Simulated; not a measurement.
Response to strain in RbBr

The reference is RbBr in the rock salt structure (space group Fm-3m, No. 225; a = 7.018 Å). Axes: x, y, z lie along the cube axes.

Strains are applied to the cell and any free atomic positions relax.

Method: PBE, PAW, cutoff 420 eV, no SOC.

Notes on the quantities. energy relative to the base: free energy F.

```tsv
uniaxial strain ε_zz (%)	energy relative to the base (meV/atom)
-3	3.8
-2.5	2.6
-2	1.6
-1.5	0.9
-1	?
-0.5	0.1
0	0.0
```

Problem. Fit ΔE = Aε² + Bε³ (ε in %) to the rows shown and predict the withheld row.

Solution. Least squares on the printed values gives A = 0.369 and B = -0.018 meV/atom (largest residual 0.0 meV/atom); this predicts 0.4 meV/atom, and the run gives 0.4 meV/atom, in agreement.

No phonon test of stability was made.
